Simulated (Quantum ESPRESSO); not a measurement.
# Worked example: self-consistent single point of SrMg (C2, 6 atoms in the cell) in Quantum ESPRESSO

Method of the run: LDA (PZ), GBRV 1.5 ultrasoft (LDA) pseudopotentials (plane waves; Quantum ESPRESSO).

Input:

```fortran
&CONTROL
 calculation = 'scf',
 prefix = 'scf',
 outdir = './tmp',
 pseudo_dir = './',
 verbosity = 'high',
 tprnfor = .true.,
 tstress = .true.,
/
&SYSTEM
 ibrav = 0,
 nat = 6,
 ntyp = 2,
 ecutwfc = 40,
 ecutrho = 200,
 occupations = 'smearing',
 smearing = 'fd',
 degauss = 0.0073499,
/
&ELECTRONS
 conv_thr = 1.0e-11,
 mixing_beta = 0.7,
/
ATOMIC_SPECIES
Sr    87.6200  sr_lda_v1.uspp.F.UPF
Mg    24.3050  mg_lda_v1.4.uspp.F.UPF
ATOMIC_POSITIONS {angstrom}
Sr    5.63793100   -0.89835907    0.00000000
Sr    7.89548404   -0.06309588    3.16157304
Sr    0.30522796   -0.06309588    3.02860796
Mg    4.48179906    2.12038263    6.16139666
Mg    3.71891294    2.12038263    0.02878434
Mg    4.10035600    0.00625158    3.09509050
K_POINTS {automatic}
4 4 3  0 0 0
CELL_PARAMETERS {angstrom}
   5.63793100    -3.22246600     0.00000000
   5.63793100     3.22246600     0.00000000
  -3.07515000     0.00000000     6.19018100
```

Log, with long lists cut:

```
     Message from routine setup:
     using ibrav=0 with symmetry is DISCOURAGED, use correct ibrav instead
     G-vector sticks info
     --------------------
     sticks:   dense  smooth     PW     G-vecs:    dense   smooth      PW
     Sum        2065    1651    475                72545    51903    7941

     bravais-lattice index     =            0
     lattice parameter (alat)  =      12.2717  a.u.
     unit-cell volume          =    1517.8821 (a.u.)^3
     number of atoms/cell      =            6
     number of atomic types    =            2
     number of electrons       =        60.00
     number of Kohn-Sham states=           36
     kinetic-energy cutoff     =      40.0000  Ry
     charge density cutoff     =     200.0000  Ry
     scf convergence threshold =      1.0E-11
     mixing beta               =       0.7000
     number of iterations used =            8  plain     mixing
     Exchange-correlation=  SLA  PZ   NOGX NOGC
                           (   1   1   0   0   0   0   0)

     crystal axes: (cart. coord. in units of alat)
               a(1) = (   0.868191  -0.496231   0.000000 )
               a(2) = (   0.868191   0.496231   0.000000 )
               a(3) = (  -0.473545   0.000000   0.953232 )

     reciprocal axes: (cart. coord. in units 2 pi/alat)
               b(1) = (  0.575910 -1.007596  0.286100 )
               b(2) = (  0.575910  1.007596  0.286100 )
               b(3) = ( -0.000000  0.000000  1.049062 )

     ./sr_lda_v1.uspp.F.UPF
     Pseudo is Ultrasoft + core correction, Zval = 10.0
     Using radial grid of  883 points,  6 beta functions with:
     Q(r) pseudized with  6 coefficients,  rinner =    1.400   1.400   1.400
                                                       1.400   1.400

     ./mg_lda_v1.4.uspp.F.UPF
     Pseudo is Ultrasoft, Zval = 10.0
     Using radial grid of  821 points,  7 beta functions with:
   [... lines left out ...]

   Crystallographic axes

     site n.     atom                  positions (cryst. coord.)
         1        Sr     tau(   1) = (  0.6393900  0.3606100  0.0000000  )
         2        Sr     tau(   2) = (  0.8492900  0.8297100  0.5107400  )
         3        Sr     tau(   3) = (  0.1702900  0.1507100  0.4892600  )
         4        Mg     tau(   4) = (  0.3399200  0.9979200  0.9953500  )
         5        Mg     tau(   5) = (  0.0020800  0.6600800  0.0046500  )
         6        Mg     tau(   6) = (  0.4990300  0.5009700  0.5000000  )

     number of k points=    17  Fermi-Dirac smearing, width (Ry)=  0.0073
                       cart. coord. in units 2pi/alat
        k(    1) = (   0.0000000   0.0000000   0.0000000), wk =   0.0416667
        k(    2) = (   0.0000000   0.0000000   0.3496874), wk =   0.0833333
        k(    3) = (   0.1439776   0.2518989   0.0715250), wk =   0.1666667
   [... 14 lines left out ...]

     Dense  grid:    72545 G-vectors     FFT dimensions: (  60,  60,  60)

     Smooth grid:    51903 G-vectors     FFT dimensions: (  50,  50,  54)

     Initial potential from superposition of free atoms

     starting charge      59.0183, renormalised to      60.0000

     negative rho (up, down):  1.947E-01 0.000E+00
     Self-consistent Calculation

     iteration #  1     ecut=    40.00 Ry     beta= 0.70
     Davidson diagonalization with overlap

---- Real-time Memory Report at c_bands before calling an iterative solver
           293 MiB given to the printing process from OS
           129 MiB allocation reported by mallinfo(arena+hblkhd)
------------------
     ethr =  1.00E-02,  avg # of iterations =  3.5

     Threshold (ethr) on eigenvalues was too large:
     Diagonalizing with lowered threshold

     Davidson diagonalization with overlap

---- Real-time Memory Report at c_bands before calling an iterative solver
           378 MiB given to the printing process from OS
           146 MiB allocation reported by mallinfo(arena+hblkhd)
------------------
     ethr =  4.62E-04,  avg # of iterations =  4.1

     negative rho (up, down):  1.930E-01 0.000E+00

     total energy              =    -585.72674934 Ry
     estimated scf accuracy    <       0.29916563 Ry

     iteration #  2     ecut=    40.00 Ry     beta= 0.70
     Davidson diagonalization with overlap

   [... lines left out ...]
     estimated scf accuracy    <       0.01780704 Ry

   [... 7 blocks of this kind left out ...]

     iteration # 11     ecut=    40.00 Ry     beta= 0.70
     Davidson diagonalization with overlap

---- Real-time Memory Report at c_bands before calling an iterative solver
           395 MiB given to the printing process from OS
           165 MiB allocation reported by mallinfo(arena+hblkhd)
------------------
     ethr =  1.23E-12,  avg # of iterations =  3.9

     negative rho (up, down):  1.985E-01 0.000E+00

     total energy              =    -585.79052856 Ry
     estimated scf accuracy    <          1.0E-10 Ry

     iteration # 12     ecut=    40.00 Ry     beta= 0.70
     Davidson diagonalization with overlap

---- Real-time Memory Report at c_bands before calling an iterative solver
           395 MiB given to the printing process from OS
           165 MiB allocation reported by mallinfo(arena+hblkhd)
------------------
     ethr =  1.72E-13,  avg # of iterations =  3.2

     negative rho (up, down):  1.985E-01 0.000E+00
     End of self-consistent calculation

          k = 0.0000 0.0000 0.0000 (  6493 PWs)   bands (ev):

   -70.4167 -70.4166 -70.3079 -37.8507 -37.8502 -37.8486 -37.8478 -37.8408
   -37.8402 -37.7472 -37.7357 -37.7337 -31.0079 -30.9661 -30.9228 -13.2107
   -13.2038 -13.0880 -13.0511 -12.9694 -12.9448 -12.9246 -12.9076 -12.8627
     0.3010   3.1582   4.4880   4.5448   4.7289   4.8373   5.1520   5.2382
     5.6134   5.9997   6.0923   6.4417

     occupation numbers
     1.0000   1.0000   1.0000   1.0000   1.0000   1.0000   1.0000   1.0000
     1.0000   1.0000   1.0000   1.0000   1.0000   1.0000   1.0000   1.0000
     1.0000   1.0000   1.0000   1.0000   1.0000   1.0000   1.0000   1.0000
     1.0000   1.0000   0.9984   0.9972   0.9828   0.9508   0.4538   0.2596
     0.0082   0.0002   0.0001   0.0000

          k = 0.0000 0.0000 0.3497 (  6515 PWs)   bands (ev):

   -70.4167 -70.4166 -70.3079 -37.8507 -37.8502 -37.8486 -37.8478 -37.8408
   -37.8402 -37.7472 -37.7357 -37.7337 -31.0068 -30.9662 -30.9239 -13.2118
   -13.1801 -13.0662 -13.0317 -12.9749 -12.9545 -12.9268 -12.9218 -12.8995
     0.7963   2.1010   4.2836   4.4635   4.6416   4.9659   5.2805   5.5647
     5.8524   6.0620   6.1452   6.4630

     occupation numbers
     1.0000   1.0000   1.0000   1.0000   1.0000   1.0000   1.0000   1.0000
     1.0000   1.0000   1.0000   1.0000   1.0000   1.0000   1.0000   1.0000
     1.0000   1.0000   1.0000   1.0000   1.0000   1.0000   1.0000   1.0000
     1.0000   1.0000   0.9998   0.9988   0.9927   0.8423   0.1869   0.0132
     0.0008   0.0001   0.0000   0.0000

   [... 15 blocks of this kind left out ...]

     the Fermi energy is     5.1334 ev

!    total energy              =    -585.79052856 Ry
     estimated scf accuracy    <          3.1E-12 Ry
     smearing contrib. (-TS)   =      -0.01345736 Ry
     internal energy E=F+TS    =    -585.77707120 Ry

     The total energy is F=E-TS. E is the sum of the following terms:
     one-electron contribution =    -409.22609785 Ry
     hartree contribution      =     200.42800770 Ry
     xc contribution           =    -103.35408883 Ry
     ewald contribution        =    -273.62489221 Ry

     convergence has been achieved in  12 iterations

     negative rho (up, down):  1.985E-01 0.000E+00

     Forces acting on atoms (cartesian axes, Ry/au):

     atom    1 type  1   force =     0.00000000    0.00058490    0.00000000
     atom    2 type  1   force =    -0.00037616   -0.00055619    0.00085068
     atom    3 type  1   force =     0.00037616   -0.00055619   -0.00085068
     atom    4 type  2   force =     0.00153160    0.00000576   -0.00149962
     atom    5 type  2   force =    -0.00153160    0.00000576    0.00149962
     atom    6 type  2   force =     0.00000000    0.00051595    0.00000000

     Total force =     0.003485     Total SCF correction =     0.000005

     negative rho (up, down):  1.985E-01 0.000E+00
          total   stress  (Ry/bohr**3)                   (kbar)     P=      -15.99
  -0.00011497   0.00000000  -0.00001514          -16.91        0.00       -2.23
  -0.00000000  -0.00010942   0.00000000           -0.00      -16.10        0.00
  -0.00001514   0.00000000  -0.00010174           -2.23        0.00      -14.97

   JOB DONE.
```

The run converged in 12 iterations.

The starting cell comes from a database of computed structures (which also holds hypothetical and non-ambient phases and stackings), without a prior relaxation at this level. Its lattice was rescaled by a random factor within 2.5 % of one.

Cost on one core of a shared machine: roughly 3 min.
